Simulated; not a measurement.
We look at the energy of the planar defects of cell A: its excess over the perfect crystal divided by two times its cross-section, so a mean of the two. Reaction: 32 SiC (3C, zinc blende) → cell A.

Cell A: a periodic cell of SiC (3C, zinc blende, F-43m) with two planar defects parallel to (110), composition Si32C32, 27.1 Å² in cross-section and 24.9 Å long, its in-plane vectors held at the host's; spin state with PBE: run without spin, k-point mesh 5×4×1.
```xyz
64
Lattice="4.3795 0.0000 0.0000 0.0000 6.1936 0.0000 0.0000 0.0000 24.9385" Properties=species:S:1:pos:R:3 pbc="T T T"
Si     1.3047     0.0000     1.5667
C      0.2090     0.0000     0.0211
Si     3.4945     1.5484    -0.0080
C      2.3988     1.5484     1.5376
Si     1.3077     0.0000     4.6851
C      0.2071     0.0000     3.1254
Si     3.4940     1.5484     3.0818
C      2.3959     1.5484     4.6037
C      0.8888     0.0000     7.7522
C      0.2060     0.0000     6.2757
Si     3.4840     1.5484     6.1365
Si     1.9904     1.5484     7.8914
C      0.8877     0.0000    10.9025
Si    -0.2128     0.0000     9.3428
C      3.0784     1.5484     9.4242
Si     1.9803     1.5484    10.9461
C      0.8858     0.0000    14.0069
Si    -0.2099     0.0000    12.4613
C      3.0756     1.5484    12.4903
Si     1.9799     1.5484    14.0359
C      0.8887     0.0000    17.0730
Si    -0.2094     0.0000    15.5511
C      3.0775     1.5484    15.5947
Si     1.9770     1.5484    17.1544
Si     1.2942     0.0000    20.3607
Si    -0.1994     0.0000    18.6058
C      3.0786     1.5484    18.7450
C      2.3958     1.5484    20.2215
Si     1.3043     0.0000    23.4154
C      0.2062     0.0000    21.8935
Si     3.4974     1.5484    21.8121
C      2.3969     1.5484    23.3718
Si     1.3047     3.0968     1.5667
C      0.2090     3.0968     0.0211
Si     3.4945     4.6452    -0.0080
C      2.3988     4.6452     1.5376
Si     1.3077     3.0968     4.6851
C      0.2071     3.0968     3.1254
Si     3.4940     4.6452     3.0818
C      2.3959     4.6452     4.6037
C      0.8888     3.0968     7.7522
C      0.2060     3.0968     6.2757
Si     3.4840     4.6452     6.1365
Si     1.9904     4.6452     7.8914
C      0.8877     3.0968    10.9025
Si    -0.2128     3.0968     9.3428
C      3.0784     4.6452     9.4242
Si     1.9803     4.6452    10.9461
C      0.8858     3.0968    14.0069
Si    -0.2099     3.0968    12.4613
C      3.0756     4.6452    12.4903
Si     1.9799     4.6452    14.0359
C      0.8887     3.0968    17.0730
Si    -0.2094     3.0968    15.5511
C      3.0775     4.6452    15.5947
Si     1.9770     4.6452    17.1544
Si     1.2942     3.0968    20.3607
Si    -0.1994     3.0968    18.6058
C      3.0786     4.6452    18.7450
C      2.3958     4.6452    20.2215
Si     1.3043     3.0968    23.4154
C      0.2062     3.0968    21.8935
Si     3.4974     4.6452    21.8121
C      2.3969     4.6452    23.3718
```

Reference: SiC (3C, zinc blende, F-43m), 4 atoms in the cell, the relaxed perfect crystal repeated, atoms not moved again, k-point mesh 5×4×14 on the run's own vectors.

Computed with an electronic-structure code (plane waves, PAW), its PAW set soft_1, cutoff 420 eV, 500 eV for r2SCAN. The structures are at rest with PBE, within the held lattices; other levels are single points on them. HSE06 runs on coarser k-point meshes, mended by the PBE difference between the two meshes. Neutral cells; Fermi-Dirac smearing of at most 0.05 eV in the solids, energies taken to zero width. The lattices are those relaxed with PBE, so at other levels the solids can be strained, which adds to the spread. Larger cells are relaxed from a start prepared with the learned potential CHGNet, on a coarser mesh till forces fall under 0.03 eV/Å, which some starts already meet. A dispersion term (D3(BJ), or D4 for r2SCAN) was computed beside these levels and is taken off wherever the name lacks it. No zero-point or thermal terms. Cells are local rest points, mostly with their start's symmetry. No correction for cell size. The meshes may leave some tens of mJ/m² unsettled. Cell A has symmetry Pnnm within 0.02 Å and got no random move, so less symmetric positions, which may lie lower, weren't tried. Values are rounded to 10 mJ/m².

What is the computed value (PBE)?

1980 mJ/m², for 32 SiC (3C, zinc blende) → cell A.

List the value at the remaining levels and say how far they part.


| Functional | value (mJ/m²) | less PBE |
|---|---|---|
| r2SCAN | 2220 | 240 |
| HSE06 | 2130 | 150 |

The levels shown span 240 mJ/m², from PBE (1980) to r2SCAN (2220).

The program is a first-principles code.
